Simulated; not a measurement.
Antifluorite Na2O was calculated with RPBE (plane waves, PAW).

Settings: plane-wave cutoff 520 eV, 10×10×10 k mesh, Fermi–Dirac smearing 0.01 eV, scalar-relativistic PAW data made under PBE.

On both sides of the equilibrium volume: at 15.087 Å³/atom the pressure is 0.81 GPa and the direct gap at Γ 1.901 eV; at 15.703 Å³/atom they are -0.78 GPa and 1.757 eV. The fitted bulk modulus is 39.9 GPa.

Q: Work out the volume deformation potential of this gap and its pressure coefficient, in two ways.

A: a_V = dE_g/d ln V = (1.757 − 1.901)/ln(15.703/15.087) = -3.60 eV. Since dP = −B d ln V, dE_g/dP = −a_V/B = 90 meV/GPa. Straight from the pressures: (1.901 − 1.757)/(0.81 − (-0.78)) = 91 meV/GPa. At this level and over this range the gap at Γ widens under pressure.

The program is a quantum-chemistry and plane-wave code.
